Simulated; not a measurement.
Consider a periodic stack without vacuum, ZnAl2O4 (1 1 1) on wurtzite GaN (0 0 1) (film strained to the substrate, started from cuts of the bulks and a machine-learned relaxation; slabs Ga18N18 and Al12O24Zn6, which can lie off the formulas): substrate slab Ga18N18, film Al12O24Zn6, surface cells [[-1, 1], [-1, -2]] and [[0, 1], [-1, 0]], film strained by -3.5 and -3.5 %, outermost planes Ga/N and Al/O as cut, which need not be the usual terminations and can put a slab off its formula. Its start:

```yaml
crystal:
  lattice:
    - [5.57456, 0.00000, 0.03628]
    - [-2.78728, 4.82771, -0.03289]
    - [2.07289, -1.44116, 31.07621]
  atoms:
    - { symbol: Ga, position: [0.06696, 0.32501, 0.02412] }
    - { symbol: Ga, position: [0.31683, 0.95843, 0.02287] }
    - { symbol: Ga, position: [0.71990, 0.71110, 0.02389] }
    - { symbol: Ga, position: [0.34143, 0.36187, 0.10874] }
    - { symbol: Ga, position: [0.67295, 0.02959, 0.10855] }
    - { symbol: Ga, position: [0.00828, 0.69719, 0.10889] }
    - { symbol: N, position: [0.01439, 0.35502, 0.08602] }
    - { symbol: N, position: [0.34528, 0.02124, 0.08538] }
    - { symbol: N, position: [0.68181, 0.68957, 0.08608] }
    - { symbol: N, position: [0.32300, 0.38740, 0.17064] }
    - { symbol: N, position: [0.65585, 0.05416, 0.17049] }
    - { symbol: N, position: [0.98961, 0.72086, 0.17069] }
    - { symbol: Ga, position: [0.98339, 0.39466, 0.19297] }
    - { symbol: Ga, position: [0.31705, 0.06179, 0.19301] }
    - { symbol: Ga, position: [0.65021, 0.72859, 0.19299] }
    - { symbol: Ga, position: [0.29070, 0.42400, 0.27712] }
    - { symbol: Ga, position: [0.62408, 0.09092, 0.27712] }
    - { symbol: Ga, position: [0.95750, 0.75756, 0.27712] }
    - { symbol: N, position: [0.96352, 0.41694, 0.25492] }
    - { symbol: N, position: [0.29693, 0.08356, 0.25493] }
    - { symbol: N, position: [0.63015, 0.75036, 0.25495] }
    - { symbol: N, position: [0.26641, 0.44080, 0.33893] }
    - { symbol: N, position: [0.59979, 0.10825, 0.33893] }
    - { symbol: N, position: [0.93343, 0.77509, 0.33895] }
    - { symbol: Ga, position: [0.92708, 0.44870, 0.36149] }
    - { symbol: Ga, position: [0.26036, 0.11499, 0.36168] }
    - { symbol: Ga, position: [0.59316, 0.78172, 0.36146] }
    - { symbol: Ga, position: [0.22880, 0.46977, 0.44690] }
    - { symbol: Ga, position: [0.56770, 0.14315, 0.44714] }
    - { symbol: Ga, position: [0.89292, 0.80707, 0.44687] }
    - { symbol: N, position: [0.90432, 0.46772, 0.42275] }
    - { symbol: N, position: [0.23699, 0.13093, 0.42300] }
    - { symbol: N, position: [0.56721, 0.79886, 0.42271] }
    - { symbol: N, position: [0.21125, 0.47697, 0.50714] }
    - { symbol: N, position: [0.56996, 0.18459, 0.50736] }
    - { symbol: N, position: [0.86203, 0.83456, 0.50699] }
    - { symbol: Al, position: [0.51308, 0.53613, 0.61784] }
    - { symbol: Al, position: [0.50944, 0.83146, 0.53230] }
    - { symbol: Al, position: [0.89557, 0.53813, 0.53254] }
    - { symbol: Al, position: [0.21598, 0.15182, 0.53214] }
    - { symbol: Al, position: [0.79131, 0.25402, 0.77620] }
    - { symbol: Al, position: [0.65336, 0.40133, 0.69715] }
    - { symbol: Al, position: [0.15093, 0.39181, 0.69688] }
    - { symbol: Al, position: [0.64280, 0.89454, 0.69694] }
    - { symbol: Al, position: [0.07901, 0.97397, 0.93631] }
    - { symbol: Al, position: [0.93545, 0.11072, 0.85431] }
    - { symbol: Al, position: [0.43295, 0.11105, 0.85430] }
    - { symbol: Al, position: [0.93544, 0.61348, 0.85431] }
    - { symbol: O, position: [0.61293, 0.83092, 0.58528] }
    - { symbol: O, position: [0.20016, 0.85048, 0.56010] }
    - { symbol: O, position: [0.74989, 0.44535, 0.58619] }
    - { symbol: O, position: [0.79959, 0.71295, 0.66318] }
    - { symbol: O, position: [0.21770, 0.30131, 0.58543] }
    - { symbol: O, position: [0.33154, 0.69810, 0.66259] }
    - { symbol: O, position: [0.82310, 0.22057, 0.66947] }
    - { symbol: O, position: [0.34543, 0.24379, 0.66312] }
    - { symbol: O, position: [0.95271, 0.53668, 0.73769] }
    - { symbol: O, position: [0.47333, 0.57355, 0.73032] }
    - { symbol: O, position: [0.95003, 0.09480, 0.73787] }
    - { symbol: O, position: [0.08027, 0.41901, 0.81994] }
    - { symbol: O, position: [0.50825, 0.09477, 0.73753] }
    - { symbol: O, position: [0.62618, 0.41829, 0.81967] }
    - { symbol: O, position: [0.10908, 0.93525, 0.82412] }
    - { symbol: O, position: [0.62552, 0.96454, 0.81989] }
    - { symbol: O, position: [0.23582, 0.24923, 0.89381] }
    - { symbol: O, position: [0.75992, 0.28895, 0.88619] }
    - { symbol: O, position: [0.23545, 0.81296, 0.89423] }
    - { symbol: O, position: [0.37499, 0.14991, 0.97393] }
    - { symbol: O, position: [0.79961, 0.81171, 0.89405] }
    - { symbol: O, position: [0.90092, 0.12571, 0.97409] }
    - { symbol: O, position: [0.38055, 0.65870, 0.00607] }
    - { symbol: O, position: [0.92433, 0.68089, 0.97576] }
    - { symbol: Zn, position: [0.85153, 0.19800, 0.60649] }
    - { symbol: Zn, position: [0.16875, 0.87229, 0.62693] }
    - { symbol: Zn, position: [0.13123, 0.91480, 0.75664] }
    - { symbol: Zn, position: [0.45113, 0.59137, 0.79075] }
    - { symbol: Zn, position: [0.41994, 0.62967, 0.90880] }
    - { symbol: Zn, position: [0.74228, 0.31306, 0.94743] }
```

The start was prepared with a machine-learned potential, and the result is one local minimum, with the in-plane cell held and forces under 0.04 eV/Å; the film can end far from its bulk form.

Calculation: PBE (plane waves to 420 eV, PAW). Spin–orbit coupling is left out; the runs are not spin-polarised; PBE gaps are too small against experiment. Its k-point mesh 5×5×1, Fermi–Dirac width 0.05 eV.

Q: Predict the relaxed interface.

A: The interface area is 26.9 Å² and the period comes out as 30.95 Å. The heights between the nearest atoms of the two slabs at the two interfaces is 0.80 and 0.56 Å, the Al–N contacts across the interfaces within 1.22 times the sum of covalent radii comes out as 9, mean 2.03 Å and the Ga–O contacts across the interfaces within 1.22 times the sum of covalent radii is 6, mean 1.90 Å. The two interfaces comes out as unlike, so that offsets are their mean.
